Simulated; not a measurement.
Take SrVHO2 (space group P4/mmm, No. 123; a known oxyhydride, SrVO2H, run here without magnetic order) as the base.

```xyz
5
Lattice="3.8434 0.0000 0.0000 0.0000 3.8434 0.0000 0.0000 0.0000 3.6384" Properties=species:S:1:pos:R:3 pbc="T T T"
Sr     1.9217     1.9217     1.8192
V      0.0000     0.0000     0.0000
O      1.9217     0.0000     0.0000
O      0.0000     1.9217     0.0000
H      0.0000     0.0000     1.8192
```

Cartesian axes are those of the cell as printed.

Method: Kohn–Sham DFT with the PBEsol functional, run with PAW and 420 eV plane waves, spin-orbit coupling left out.

Strains are applied to the cell and any free atomic positions relax; under stress the whole cell relaxes.

One change was made to it. Results:

The energy increases by 18 meV/atom; the band gap is still zero.

Task: Which of these changes matches the shifts?
A) uniaxial stress, 0.5 GPa compression along z
B) strain tensor (xx, yy, zz, yz, xz, xy) = (−1.36, −0.12, −0.19, −1.16, −0.03, +0.36) %
C) tensor shear ε_xy = −3.47 %
D) isotropic strain +1.20 %

Result: C, tensor shear ε_xy = −3.47 %. For comparison, the energy relative to the base in the other runs: isotropic strain +1.20 % gives +6.7 meV/atom; uniaxial stress, 0.5 GPa compression along z gives 0.0 meV/atom; strain tensor (xx, yy, zz, yz, xz, xy) = (−1.36, −0.12, −0.19, −1.16, −0.03, +0.36) % gives +4.3 meV/atom.

Without a gap, meshes like the base's 12×12×13 leave anisotropic stresses uncertain by several tenths of a GPa, and small strain energies with them. Beyond what the load breaks, stability against distortions was not tested. Seeded moments were not kept for the base. The real compound is an antiferromagnetic insulator. This cell with one V atom cannot hold antiferromagnetic order, and no Hubbard U is applied, so the zero gap and the strain energies belong to a nonmagnetic metallic state. All final runs are without spin polarisation.
